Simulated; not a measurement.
Take HfC in the rock salt structure (space group Fm-3m, No. 225; relaxed with 0.1 eV smearing) as the base.

```yaml
crystal:
  lattice:
    - [0.00000, 2.32565, 2.32565]
    - [2.32565, 0.00000, 2.32565]
    - [2.32565, 2.32565, 0.00000]
  atoms:
    - { symbol: Hf, position: [0.00000, 0.00000, 0.00000] }
    - { symbol: C, position: [0.50000, 0.50000, 0.50000] }
```

Cartesian axes are those of the cell as printed.

The values are results of PBE (plane waves to 420 eV, PAW, no spin-orbit coupling), not measurements.

Base values:

```
Item                               Result
-----------------------------  ----------
Shortest interatomic distance  4.395 bohr
```

One thing is altered: compressive biaxial strain of 3.00 % in the plane normal to [001], as in epitaxy on a mismatched substrate; the out-of-plane cell vector and the atoms relax.

Task: What happens to the out-of-plane strain, shortest interatomic distance and energy relative to the base?

Result: The out-of-plane strain amounts to +1.28 %; the shortest interatomic distance shrinks by 0.132 bohr, from 4.395 bohr to 4.263 bohr; the energy grows by 44 meV/atom.

Stability against distortions was not tested. All final runs are without spin polarisation.

The program is an electronic-structure code.
